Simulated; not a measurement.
For Cr3Ge (Pm-3n, No. 223, 8 atoms in the cell; start mp-20685), PBEsol (PAW) gives:

- lattice parameter a: 4.528 Å
- formation enthalpy: -0.173 eV/atom

What does r²SCAN+rVV10 (PAW) give for the same quantities?


- lattice constant a: 4.536 Å (rises by 0.2 %)
- formation enthalpy: 0.051 eV/atom (moves by +0.224 eV/atom)

Changes are worked out from the printed values.

Unless a cell is named, each level is at its own relaxed cell (PBEsol 11.61, r²SCAN+rVV10 11.66 Å³/atom).

The crystal itself was run without spin with PBEsol, r²SCAN+rVV10; a magnetic state was not tried in these runs. The formation enthalpies are against diamond-type Ge and bcc Cr started as an antiferromagnet, whose starting moments were not kept under PBEsol. The change in formation enthalpy, and its sign under r²SCAN+rVV10, can therefore owe much to how each level treats magnetism in Cr, and a magnetic state of Cr3Ge could lower the value.

Caveats: the relaxation could not lower the start's symmetry, so the cell can be a saddle point above a distorted one (PBEsol, r²SCAN+rVV10). The program's density-functional and Hartree–Fock values are scalar-relativistic unless marked +SOC, with PAW data made under PBE.

A start named mp-… is a Materials Project structure, which need not be a measured phase.
